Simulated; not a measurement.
System: 1T (CdI2-type) MgBr2. Method: rVV10 (plane waves, PAW).

Numerical settings: plane-wave cutoff 500 eV, scalar-relativistic PAW data made under PBE.

Computed at the level's own relaxed cell.

**Question.** Give the computed volume per atom, lattice parameter a and lattice parameter c.

**Answer.** 
volume per atom: 26.92 Å³/atom
lattice parameter a: 3.871 Å
lattice parameter c: 6.225 Å

The computed numbers hold no vibrational or temperature effects.

It cost around 30 core-seconds (rough) of CPU time.
